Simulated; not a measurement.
Step 2 of the relaxation of Na interstitial in diamond, charge +1: positions (Å) and forces (eV/Å). The numbers are results of PBE, PAW (plane waves to 420 eV), not measurements. 2×2×2 shifted k-points, no spin polarisation. The relaxation began from host sites, with small random moves. Other starts of this defect can end lower.

```
65
Lattice="7.1431 0.0000 0.0000 0.0000 7.1431 0.0000 0.0000 0.0000 7.1431" Properties=species:S:1:pos:R:3:forces:R:3 pbc="T T T"
C      0.0054     0.0118    -0.0134    0.1203   -0.7939   -4.5379
C     -0.0032     1.8004     1.7847    0.5047    6.0929   -0.4553
C      0.9533     0.9165     0.8311    2.5562    3.9026   -2.5679
C      0.9113     2.7169     2.7012   -0.4783   -1.4012   -0.7751
C      1.8262     0.0401     1.7697    3.0215   -1.6030   -0.1255
C      1.8015     1.8162    -0.0138    0.3395   -0.4890   -0.3688
C      2.7021     0.9051     2.6734   -0.9641    0.6744   -0.1535
C      2.6967     2.6897     0.9110   -0.6827    0.1278   -0.6540
C      0.0055    -0.0066     3.6562   -0.2616    0.4030    1.5156
C     -0.0178     1.7981     5.3338    0.6440   -0.1270    1.3037
C      0.8852     0.9072     4.4799    0.4405   -0.2203    0.0615
C      0.9009     2.6884     6.2403   -0.4287    0.0373   -0.1692
C      1.7960     0.0062     5.3476   -0.2541   -0.2600    0.0286
C      1.7810     1.7983     3.5756    0.3043    0.1147    0.1793
C      2.6973     0.8878     6.2331   -0.8784    0.6793   -0.0787
C      2.6846     2.6987     4.4763   -0.2379   -0.4481   -0.3791
C     -0.0224     3.5634    -0.0135    1.2729    0.3494    0.1622
C     -0.0216     5.3096     1.7693    1.0726   -2.5065    0.0069
C      0.9050     4.4521     0.8761   -0.3278   -0.1538    0.4037
C      0.9287     6.2390     2.6974    5.0034   -5.5043    5.2612
C      1.8036     3.5707     1.8069   -0.4212    0.4969   -0.8002
C      1.7994     5.3590    -0.0106   -0.8090   -0.4630    0.1661
C      2.6883     4.4675     2.6726    0.0602   -0.0537    0.4700
C      2.6758     6.2281     0.8719    0.5858    1.3996    0.2678
C     -0.0080     3.5648     3.5594    0.7253    0.7382    0.9788
C      0.0068     5.3753     5.3585   -0.4224   -1.5565    0.2040
C      0.8955     4.4873     4.4741    0.1300   -0.6606   -0.4144
C      0.8965     6.2198     6.2221    0.3796    1.8004    0.7583
C      1.8059     3.5895     5.3578   -0.8545   -0.0426    0.2221
C      1.8165     5.3580     3.5912   -0.8336   -0.0894   -1.1674
C      2.6869     4.4754     6.2629    0.0715   -0.3826   -0.5341
C      2.6849     6.2515     4.4346    0.0969    0.4515    1.2464
C      3.5563     0.0081    -0.0464    0.6037   -0.6877    1.3240
C      3.5598     1.8130     1.7801    0.9902   -0.6381    0.2260
C      4.4564     0.9006     0.8775   -1.0609   -0.1410   -0.2502
C      4.4535     2.6972     2.6843   -0.0136   -0.1236    0.1357
C      5.2691    -0.0066     1.7674   -1.0868    0.0959    0.0468
C      5.3489     1.7630    -0.0237   -0.1645    1.5187    1.0076
C      6.2135     0.9599     2.6924   -6.6054    4.8364    6.6811
C      6.2494     2.7064     0.8753   -0.3016   -1.4289    0.6106
C      3.5427     0.0238     3.5546    1.5105   -0.8429    0.4788
C      3.5656     1.7958     5.3599    0.1660    0.0189   -0.1834
C      4.4560     0.9214     4.4691   -0.1332   -1.0184   -0.1468
C      4.4578     2.6819     6.2418   -0.0385   -0.2816    0.1954
C      5.3574    -0.0087     5.3613   -0.5773    0.3348   -0.2782
C      5.3180     1.8196     3.6019    1.1567   -0.2041   -1.0313
C      6.2141     0.9038     6.2545    1.4979   -0.5413   -0.8508
C      6.2666     2.6933     4.4696   -1.2346   -0.0772   -0.3094
C      3.5736     3.5727     0.0058    0.1425    0.0145   -0.1523
C      3.5744     5.3512     1.7740   -0.1845   -0.1588   -0.2360
C      4.4635     4.4677     0.8646    0.0710   -0.5385    1.3409
C      4.4553     6.2254     2.6688   -0.5812    1.2081    0.2107
C      5.3656     3.5687     1.8132   -0.8668   -0.1645   -1.7417
C      5.3362     5.3171    -0.0362    0.3977    1.2346    0.2460
C      6.2467     4.4143     2.6695   -0.0864    1.9262    0.6171
C      6.2341     6.2022     0.8218   -4.2822   -3.2057   -2.5752
C      3.5717     3.5807     3.5792   -0.0598    0.1465   -0.3399
C      3.5801     5.3516     5.3618   -0.4672    0.3934   -0.7374
C      4.4614     4.4666     4.4674    0.0596    0.0267   -0.0902
C      4.4476     6.2436     6.2220    0.5168    0.1244    0.4175
C      5.3438     3.5679     5.3487    0.8393    0.2889    0.3007
C      5.3443     5.3674     3.5753    0.6956   -0.8836   -0.1399
C      6.2450     4.4502     6.2598   -0.1133    0.1220   -1.2661
C      6.2548     6.2321     4.4900   -0.5069    0.8211   -0.4147
Na    -0.0239     0.0324     1.8345    0.2426   -2.6875   -3.1512
```

The cell's energy here lies 3.33 eV above the relaxed end, reached after 5 steps.
